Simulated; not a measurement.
Consider CdGeAs2 in the chalcopyrite structure (space group I-42d, No. 122; a = 5.942 Å, c = 11.312 Å). Axes: x, y, z lie along a, b, c of the conventional cell.

Calculations: PBEsol, no spin-orbit coupling.

Now apply this change: tensor shear ε_xz = +0.40 % (engineering shear γ = 0.0080); the atoms relax in the strained cell.

Problem. Predict the stress tensor and what it implies for the stiffness.

Solution. Stress of the strained cell less that of the base (GPa, compression positive):
```
   0.00    0.00   -0.31
   0.00    0.00    0.00
  -0.31    0.00    0.00
```

Then −Δσ/γ with γ = 2ε = 0.0080 gives relaxed-ion elastic constants: C55 ≈ 39 GPa.

Stability against distortions was not tested.
